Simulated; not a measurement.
Functionals compared on the (0001) surface of wurtzite AlN, Al-terminated, OH on every top atom (bottom of the slab: 3 H on 4 bottom sites), in the program (plane waves, PAW). The structure was relaxed with PBE; the other rows are single points on it. Cutoff 420 eV (500 eV for r2SCAN).

Slab: 51 atoms, 14.2 Å thick at the start with caps and adatoms; k 4x4x1, smearing 0.025 eV, dipole-corrected; 8 atoms held, the rest relaxed; no symmetry held; spin-polarised, ending with about 1.0 μB a cell, a value that depends on the mesh; orders that need a larger cell were not tried, no spin-orbit, no U. The slab shows no gap over 0.04 eV on its mesh. It is one candidate, not shown to be the stable structure of the face. These notes are the PBE run's. r2SCAN: The program's check for a lower electronic state was not made.

```tsv
functional	work function of the top face (eV)	rough cost of the single point
PBE	6.97	–
r2SCAN	7.18	very roughly 19 core-minutes
```

The program is a quantum-chemistry and plane-wave code.
